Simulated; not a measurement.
Input:

```xyz
3
Lattice="0.0000 3.1360 3.1360 3.1360 0.0000 3.1360 3.1360 3.1360 0.0000" Properties=species:S:1:pos:R:3 pbc="T T T"
Mg     1.5680     1.5680     1.5680
Mg     4.7039     4.7039     4.7039
Si     0.0000     0.0000     0.0000
```

These are r2SCAN with spin-orbit coupling, rigid bands (plane waves, PAW) values and carry that method's errors. Condition of this run: hydrostatic pressure 2 GPa (the target of the relaxation). Cell: cell and atoms relaxed with r2SCAN, then loaded as said.

Q: What conductivity effective mass do dilute holes have at 300 K?

A: 0.42 mₑ.

Q: Predict the electron conductivity mass (n e² τ/σ) at 300 K, by direction if it differs.

A: 0.28 mₑ.

Q: And the band gap?

A: 0.40 eV at this level; semilocal functionals usually fall short of the measured gap.

Rigid bands, one relaxation time for all states, no polarons.
